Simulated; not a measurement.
## A computed series for MoS2: stacking variants

Start from MoS2 in the 2H-MoS2 type structure (space group P6_3/mmc, No. 194; a = 3.173 Å, c = 12.437 Å; layered, stacked along the Cartesian z axis).

Each stacking is fully relaxed; shifts [u, v] are in units of the layer's in-plane vectors (at 120° in hexagonal layers), while a₁, a₂ are such vectors taken at 60°.

Levels (PAW, earlier PAW set): r2SCAN+rVV10 (500 eV, spin-orbit coupling left out); HSE06 (420 eV, spin-orbit coupling left out).

Band gaps by level, all at the geometries relaxed with r2SCAN+rVV10:

| case | r2SCAN+rVV10 | HSE06 |
|---|---|---|
| base | 1.01 eV | 1.47 eV |
| one layer a cell, next layer shifted by (a₁+a₂)/3, start R3m | 1.02 eV | 1.42 eV |
| one layer a cell, next layer shifted by [0, 0], start P-6m2 | 1.34 eV | 1.76 eV |
| two layers a cell, second turned by 180° and shifted by 2(a₁+a₂)/3, start P6_3/mmc | 1.04 eV | 1.44 eV |
| two layers a cell, second shifted by (a₁+a₂)/3, start P-6m2 | 1.00 eV | 1.40 eV |
| two layers a cell, second turned by 180° and shifted by (a₁+a₂)/3, start P6_3/mmc | 1.33 eV | 1.75 eV |

Single points use the geometry relaxed with r2SCAN+rVV10. HSE06 was sampled on its mesh, a few special points and the semilocal edge points, so its gap is an upper bound. Whether these cells are dynamically stable was not tested.
